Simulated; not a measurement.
We consider CsSnBr3 (model structure, started from the cubic perovskite type, Pm-3m, No. 221, 5 atoms in the cell), described by r²SCAN+rVV10 (PAW).

Run with plane-wave cutoff 560 eV, 10×10×10 k mesh, Fermi–Dirac smearing 0.05 eV, scalar-relativistic PAW data made under PBE.

Cell (relaxed at this level):

Space group Pm-3m (No. 221); a = b = c = 5.7721 Å, α = β = γ = 90.00°

```tsv
atom	site	symmetry	x	y	z
Cs	1a	m-3m	0.0000	0.0000	0.0000
Sn	1b	m-3m	0.5000	0.5000	0.5000
Br	3c	4/mm.m	0.0000	0.5000	0.5000
```

Question: Predict the band gap and Γ–Γ gap.

Answer: 
* **band gap**: 0.45 eV
* **Γ–Γ gap**: 5.72 eV

Note: the relaxation could raise the start's symmetry but not lower it, so the cell can be a saddle point.

Spin–orbit coupling is not included.

Static lattice: no zero-point or thermal effects.

A model structure was made by putting elements into a prototype or built by hand; it is no filed structure, need not be a known phase, and can be a saddle point held by its symmetry.

The program is a first-principles code.
